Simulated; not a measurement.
The reference is an 8-atom supercell of BP in the zinc blende structure (space group F-43m, No. 216) at its relaxed geometry.

```xyz
8
Lattice="-4.5202 0.0000 0.0000 0.0000 0.0000 4.5202 0.0000 4.5202 0.0000" Properties=species:S:1:pos:R:3 pbc="T T T"
P     -1.1301     3.3902     3.3902
P     -3.3902     1.1301     3.3902
P     -3.3902     3.3902     1.1301
P     -1.1301     1.1301     1.1301
B      0.0000     0.0000     0.0000
B     -2.2601     2.2601     0.0000
B     -2.2601     0.0000     2.2601
B      0.0000     2.2601     2.2601
```

The values are results of Kohn–Sham DFT with the PBEsol functional, run with PAW and 420 eV plane waves, scalar-relativistic without spin-orbit coupling, earlier PAW set, not measurements.

One neutral defect a cell, atoms relaxed at fixed cell.

One change was made to it. Results:

```tsv
quantity	base	after
largest displacement of a host atom from its site in the perfect cell	–	0.18 Å
pressure	0.0 GPa	17.1 GPa
```

Question: Which change produced these results?
A. P on a B site (antisite)
B. P vacancy, symmetric start
C. P interstitial (started 1.96 Å from the nearest host atom)
D. B vacancy, symmetric start

Answer: A, P on a B site (antisite). For comparison, the pressure in the other runs: P interstitial (started 1.96 Å from the nearest host atom) gives 30.8 GPa; P vacancy, symmetric start gives -2.6 GPa; B vacancy, symmetric start gives -4.0 GPa.

In so small a cell the defect repeats every few ångströms: this is an ordered compound, not a dilute defect. The mesh was chosen for an insulator and is coarse for the gapless case. Defects with a symmetric start kept the site's symmetry and may sit on a saddle; the others started slightly shaken. Starting moments died away, wholly or in part, for P on a B site (antisite), P interstitial (started 1.96 Å from the nearest host atom) and P vacancy; another magnetic solution may exist.
